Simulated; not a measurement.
SiO$_{2}$ under load (space group P3_121), PBEsol, rigid bands. Condition of this run: hydrostatic pressure -2 GPa (the target of the relaxation). Band gap 5.50 eV, N_c = 9.76e18 cm⁻³ and N_v = 9.78e20 cm⁻³ at 300 K, conductivity masses along y (a = (5.10, 0.00, 0.00) Å; b = (-2.55, 4.41, 0.00) Å; c = (0.00, 0.00, 5.57) Å) of 0.532 mₑ (electrons) and 5.99 mₑ (holes). Take k_BT = 0.02585 eV.

Task: What thermal injection velocity √(2k_BT/πm) limits a ballistic channel along the direction named?

Result: 7.38e6 cm/s for electrons and 2.20e6 cm/s for holes, a ratio of √(m_h/m_e) = 3.36, for dilute carriers.

Task: Find the intrinsic carrier density and the intrinsic Fermi level.

Result: n_i = √(N_c N_v) exp(−E_g/2k_BT) = 9.77e19 × exp(−106.37) = 6.2e-27 cm⁻³. The level lies (k_BT/2) ln(N_v/N_c) = 60 meV from mid-gap (positive towards the conduction band). Each 0.1 eV added to the gap lowers n_i by a factor of 6.9.

Task: A film of it is 2 nm thick, with its normal along the direction named. Estimate the confinement energies in an infinite well.

Result: ħ²π²/(2m t²) = 0.376 eV·nm²/(m/mₑ × t²) gives 177 meV for electrons and 15.7 meV for holes, so the gap would widen to about 5.69 eV. Finite barriers and nonparabolic bands lower this, and with several valleys or bands the heaviest mass along the normal sets the lowest level, not this average.

Rigid bands with the computed gap; masses take one relaxation time for all states. Spin-orbit coupling is left out; where it splits the top of the valence band, N_v and the p-type Seebeck coefficient come out somewhat high without it.
